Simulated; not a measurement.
**metastable polar orthorhombic ZrO2: the defect Zr_O**

Level of theory: PBE, PAW (plane waves to 420 eV). Cell: 96 sites, 2×2×2 repeats of a cell of 12 atoms; final energies on a 2×2×2 shifted mesh. Site at the start: the O(1) site. Energies of charged states are corrected for periodic images (point charge plus alignment at distant sites). Dielectric constants: PBE linear response of the host. A cell of this size leaves errors of a few tenths of an eV.  Spin–orbit coupling is left out. Each state is the lowest found from its start.

Formation energies E_f are given with the Fermi level at the valence-band maximum. Chemical conditions: O-rich (Δμ(O) = 0.00 eV, Δμ(Zr) = -10.19 eV; only phases computed here count, gases as isolated molecules at 0 K); Zr-rich (Δμ(O) = -5.09 eV, Δμ(Zr) = 0.00 eV; only phases computed here count, gases as isolated molecules at 0 K). Reference phases: O: O2 molecule in a box, Zr: hcp Zr.

Charges with a result: +4, +3, +2, +1, 0. Others weren't obtained, and one of them could lie lower, also by skipping a charge.

```json
[
 {"charge": "+4", "moment (μB)": "not spin-polarised", "point group": "C1", "largest move off a lattice site (Å)": "0.81", "image correction with alignment (eV)": "1.86", "E_f, O-rich (eV)": "10.60", "E_f, Zr-rich (eV)": "-4.68", "above the lowest spin state (eV)": "0.00"},
 {"charge": "+3", "moment (μB)": "1.0", "point group": "C1", "largest move off a lattice site (Å)": "0.82", "image correction with alignment (eV)": "1.21", "E_f, O-rich (eV)": "13.27", "E_f, Zr-rich (eV)": "-2.01", "above the lowest spin state (eV)": "0.00"},
 {"charge": "+2", "moment (μB)": "not spin-polarised", "point group": "C1", "largest move off a lattice site (Å)": "0.87", "image correction with alignment (eV)": "0.70", "E_f, O-rich (eV)": "16.05", "E_f, Zr-rich (eV)": "0.76", "above the lowest spin state (eV)": "0.00"},
 {"charge": "+1", "moment (μB)": "1.0", "point group": "C1", "largest move off a lattice site (Å)": "0.85", "image correction with alignment (eV)": "0.31", "E_f, O-rich (eV)": "19.08", "E_f, Zr-rich (eV)": "3.80", "above the lowest spin state (eV)": "0.00"},
 {"charge": "0", "moment (μB)": "0.0", "point group": "C1", "largest move off a lattice site (Å)": "0.84", "image correction with alignment (eV)": "0.00", "E_f, O-rich (eV)": "22.18", "E_f, Zr-rich (eV)": "6.90", "above the lowest spin state (eV)": "0.00"},
 {"charge": "0", "moment (μB)": "not spin-polarised", "point group": "C1", "largest move off a lattice site (Å)": "0.84", "image correction with alignment (eV)": "0.00", "E_f, O-rich (eV)": "22.18", "E_f, Zr-rich (eV)": "6.90", "above the lowest spin state (eV)": "0.00"}
]
```

Point groups are those of the whole cell at tolerances of 0.03 and 0.1 Å ("near" where only the looser one holds); none is given for unsettled states.

Starting moments that weren't kept: charge 0 began with 2 μB and ended with 0.0.

Transition levels above the valence-band maximum: ε(+4/+3) = 2.67 eV; ε(+3/+2) = 2.78 eV; ε(+2/+1) = 3.03 eV; ε(+1/0) = 3.10 eV. On the lower envelope of the bound states, inside the gap: (+4/+3) at 2.67 eV; (+3/+2) at 2.78 eV; (+2/+1) at 3.03 eV; (+1/0) at 3.10 eV.

Flagged in the runs: a doubtful potential alignment, a host whose relaxation on this sampling wasn't shown to rest.

All states together cost very roughly 19 core-hours.
